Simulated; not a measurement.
Terminations of the (100) surface of germanium, measured from the surface '1 pair of surface atoms bonded, H on every dangling bond'. Atoms come from or go to: C: graphite, Cl: ½ Cl2(g), Ga: alpha gallium, Ge: germanium, H: ½ H2(g), I: ½ I2(g), P: black phosphorus, S: ⅛ S8(g), Si: silicon, Sn: beta tin. ΔE is the energy of forming the row's surface from that one (negative: more stable at these reservoirs); the vacuum level's shift is aligned on the shared bottom. No zero-point or thermal terms. These are constructed structures in small cells; real faces may alloy, dewet or reconstruct in larger ones, and not all known structures of the face are among them. Slabs of about 17 Å with all that they carry, Fermi-Dirac smearing of 0.025 eV. Bottom of the slabs: built like the top, H on every dangling bond, free. Relaxed from the named starts with such symmetry as they have, on meshes of like density; energies extrapolated to zero smearing; no spin-orbit coupling, no U. Spin-polarised runs, if any, are marked in brackets, and their order is one that fits the cell; the others ran without spin. Where a second, spin-polarised start was run, the lower counts. A dash marks a value that is undefined for that row (no clear gap, or no work function of a gapped slab) or was not read reliably on its mesh.

Level of theory: PBE (plane waves to 420 eV, PAW).

| surface | atoms added per 1x1 | ΔE per 1x1 (eV) | shift of the vacuum level (eV) | work function (eV) |
|---|---|---|---|---|
| 1 pair of surface atoms bonded, Cl on a paired Ge at depth 0.0 Å, H on the other 1 dangling bonds | +0.5 Cl, -0.5 H | -0.73 | 0.99 | – |
| 1 pair of surface atoms bonded, I on every dangling bond | -1 H, +1 I | -0.74 | 0.74 | – |
| 1 pair of surface atoms bonded, Sn on one of 2 atoms under the surface, Cl on every dangling bond (like top atoms buckled by 0.5 Å) | +1 Cl, -0.5 Ge, -1 H, +0.5 Sn | -1.30 | 1.49 | – |
| 1 pair of surface atoms bonded, C on one of 2 surface atoms, Cl on every dangling bond | +0.5 C, +1 Cl, -0.5 Ge, -1 H | 0.16 | 1.38 | – |
| 1 pair of surface atoms bonded, Sn on one of 2 atoms under the surface, H on every dangling bond (like top atoms buckled by 0.4 Å) | -0.5 Ge, +0.5 Sn | 0.09 | -0.03 | – |
| 1 pair of surface atoms bonded, Ga on one of 2 atoms under the surface, Cl on every dangling bond (like top atoms buckled by 0.3 Å) [spin start, no net moment] | +1 Cl, +0.5 Ga, -0.5 Ge, -1 H | -1.25 | 1.72 | 6.30 |
| 1 pair of surface atoms bonded, P on one of 2 surface atoms, no caps [spin start, no net moment] | -0.5 Ge, -1 H, +0.5 P | 0.34 | 0.40 | 4.80 |
| 1 pair of surface atoms bonded, SH on every dangling bond | +1 S | (withheld) | 0.51 | – |
| unpaired: 0 pairs of surface atoms bonded, H on every dangling bond (like top atoms buckled by 1.1 Å) | +1 H | 0.16 | -0.03 | – |
| 1 pair of surface atoms bonded, Si on all atoms bonded under the surface atoms, H on every dangling bond | -1 Ge, +1 Si | (withheld) | -0.02 | – |
| 1 pair of surface atoms bonded, Cl on 1 of 2 dangling bonds, none on a paired Ge at depth 0.0 Å [spin, 0.3 μB a cell] | +0.5 Cl, -1 H | -0.39 | 1.14 | 5.66 |
| 1 pair of surface atoms bonded, H on 1 of 2 dangling bonds, none on a paired Ge at depth 0.0 Å [spin, 0.3 μB a cell] | -0.5 H | 0.34 | 0.08 | 4.59 |

Problem. Fill in the missing entries.

Solution. 
- 1 pair of surface atoms bonded, SH on every dangling bond, ΔE per 1x1 (eV): -0.65
- 1 pair of surface atoms bonded, Si on all atoms bonded under the surface atoms, H on every dangling bond, ΔE per 1x1 (eV): 0.08
